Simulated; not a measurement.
# MoSi2, response to strain

The parent structure is MoSi2 (space group I4/mmm, No. 139).

```yaml
crystal:
  lattice:
    - [-1.60086, 1.60086, 3.90929]
    - [1.60086, -1.60086, 3.90929]
    - [1.60086, 1.60086, -3.90929]
  atoms:
    - { symbol: Mo, position: [0.00000, 0.00000, 0.00000] }
    - { symbol: Si, position: [0.33530, 0.33530, 0.00000] }
    - { symbol: Si, position: [0.66470, 0.66470, 0.00000] }
```

Cartesian axes are those of the cell as printed.

Strains are applied to the cell and any free atomic positions relax; under biaxial strain the out-of-plane vector relaxes too.

All numbers come from r2SCAN/PAW, no SOC.

Notes on the quantities. pressure: mean of the normal stresses; energy relative to the base: free energy F.

```tsv
variant	volume per atom	pressure	energy relative to the base	space group
base	13.36 Å³	0.0 GPa	0 meV/atom	I4/mmm (No. 139)
biaxial strain +0.60 %, plane normal [001]	13.49 Å³	-2.0 GPa	+1.5 meV/atom	I4/mmm (No. 139)
biaxial strain +0.99 %, plane normal [001]	13.58 Å³	-3.2 GPa	+4.0 meV/atom	I4/mmm (No. 139)
biaxial strain +1.53 %, plane normal [001]	13.70 Å³	-4.8 GPa	+9.4 meV/atom	I4/mmm (No. 139)
isotropic strain −4.70 %	11.56 Å³	43.6 GPa	+0.215 eV/atom	I4/mmm (No. 139)
isotropic strain −3.12 %	12.15 Å³	25.8 GPa	+89 meV/atom	I4/mmm (No. 139)
isotropic strain −0.81 %	13.04 Å³	___	___	I4/mmm (No. 139)
uniaxial strain ε_xx = −1.64 %	13.14 Å³	3.6 GPa	+4.8 meV/atom	Immm (No. 71)
uniaxial strain ε_xx = +2.38 %	13.68 Å³	-4.6 GPa	+9.5 meV/atom	Immm (No. 71)
tensor shear ε_yz = +0.98 %	13.36 Å³	0.1 GPa	+3.4 meV/atom	C2/m (No. 12)
```

Problem. Complete the table.

Solution. 
- isotropic strain −0.81 %, pressure: 5.7 GPa
- isotropic strain −0.81 %, energy relative to the base: +5.6 meV/atom

A case with no gap was solved on a k-mesh chosen for an insulator, which is coarse for it. Without a gap, meshes like the base's 14×14×14 leave anisotropic stresses uncertain by several tenths of a GPa, and small strain energies with them. No symmetry-breaking start was tried, so stability is untested. No other phases were tried; the real material may already have changed phase under such loads. All final runs are without spin polarisation.
